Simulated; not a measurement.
# Effect of In interstitial (started 2.71 Å from the nearest host atom), symmetric start on InSe

Consider a 24-atom supercell of InSe in the beta-GaS type structure (space group P6_3/mmc, No. 194; a = 4.032 Å, c = 16.763 Å; layered, stacked along the Cartesian z axis) at its relaxed geometry.

It is then changed as follows: a neutral In interstitial (started 2.71 Å from the nearest host atom), symmetric start, atoms relaxed at fixed cell.

Computed with plane-wave PAW DFT at the PBE-D3(BJ) level (unnamed code 420 eV), without spin-orbit coupling, earlier PAW set. Γ-centred 4×4×4 mesh, Fermi–Dirac width 0.01 eV.

```tsv
quantity	base	changed	shift
gap of the supercell	0.37 eV	zero	–
largest displacement of a host atom from its site in the perfect cell	–	0.28 Å	–
nearest Se around the added atom at its final site (host In atoms are closer)	–	6 Se at 3.51 Å	–
```

Other magnetic states of the defect cell were not ruled out. In so small a cell the defect repeats every few ångströms: this is an ordered compound, not a dilute defect. A case with no gap was solved on a k-mesh chosen for an insulator, which is coarse for it. The defect started on the symmetric site and kept its symmetry, so it may sit on a saddle. Seeded moments were not kept for In interstitial (started 2.71 Å from the nearest host atom). The defect cell is spin-polarised and ends with 0.2 μB, a fractional moment that hangs on the mesh and smearing.
